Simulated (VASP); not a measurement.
## MgO: band gap against strain

MgO (rock salt, Fm-3m, 8.906 Å³/atom and stress up to 0.23 GPa in the relaxed cell, cube axes along x, y and z) under a strain ε along a cube axis (axis z), the other axes held. LDA in VASP (plane waves, PAW), 600 eV, 12×12×12 Γ-centred mesh, Gaussian smearing 0.05 eV; ions are relaxed, or left where forces stay under 0.02 eV/Å, within the symmetry of each cell. Gaps are the smallest on the run's k-mesh, which can miss an edge that lies off it, without spin-orbit coupling; in all rows the valence edge lies at Γ and the conduction edge at Γ.

Here s stands for strain and Eg for gap.

| strain (%) | gap (eV) |
|---|---|
| 0.00 | 5.138 |
| 0.50 | 5.079 |
| 1.00 | 5.021 |
| 1.50 | 4.963 |
| 3.00 | ? |

Fit Eg against s with a straight line, and predict the withheld value at s = 3.00.

Means: s 0.75000, Eg 5.0503. About the means, the sum of products is -0.14575 and the sum of squares of s is 1.2500; the slope is their ratio. Least squares gives Eg = 5.1377 - 0.11660·s. Residuals (row less fit): 0.0003, -0.0004, -0.0001, 0.0002; standard error 0.0004 (degrees of freedom: 2). Over these rows the gap moves by -11.66 ± 0.03 eV per unit strain. At the withheld row, Eg = 5.1377 - 0.11660 × 3.0 = 4.7879 eV. The calculation gives 4.791 eV, 0.0031 eV above the prediction (0.9 % of the range of Eg in the table). The row lies outside the fitted rows, so this is an extrapolation. The scatter of the fitted rows lies at the last printed digit.

A polynomial of degree 2 through the 6 other runs of the series gives 4.791 there, so most of the miss is curvature that the fit leaves out. Rows are the converged runs of the series near zero and its far end; series whose fitted rows scatter by over a few per cent of the range, as at a crossing or softening among them, aren't shown in this form, nor equations of state whose B0' disagrees with the runs' pressures. Most that stay on the fit to the last digits aren't either.
